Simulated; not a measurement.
Functionals compared on CO on the 1x1 (100) surface of rock-salt TiC (cut with top plane C + Ti), one in a 2x2 cell, started at the site 'top C', in the program (plane waves, PAW). The structure was relaxed with PBE; the other rows are single points on it, each with its references at the same level. Cutoff 420 eV (500 eV for r2SCAN).

Host crystal: rock-salt TiC, a metal or without a clear band gap (PBE).

Slab: 34 atoms, 6.6 Å thick at the start under the adsorbate (thin: gaps and levels are the slab's own); k 5x5x1, smearing 0.1 eV, dipole-corrected; 16 atoms held, the rest relaxed; symmetry of the start imposed; no spin, no spin-orbit, no U, no dispersion correction. At the end it is bonded to C. In PBE it is, or lies within 0.03 eV of, the lowest of the starts that converged. These notes are the PBE run's. Adsorption energies are against CO(g). A negative adsorption energy means that the adsorbate is more stable on the surface than in its reference.

```csv
functional,adsorption energy (eV),work function of the top face (eV),change of the work function (eV),rough cost of the single point
PBE,-1.36,4.79,0.34,–
RPBE,…,…,…,about 100 core-seconds (a rough figure)
r2SCAN,-1.40,4.82,0.31,around 3 core-minutes (rough)
```

Task: Complete the blanks.

Result: 
- RPBE, adsorption energy (eV): -1.00
- RPBE, work function of the top face (eV): 4.64
- RPBE, change of the work function (eV): 0.35

The program is a quantum-chemistry and plane-wave code.
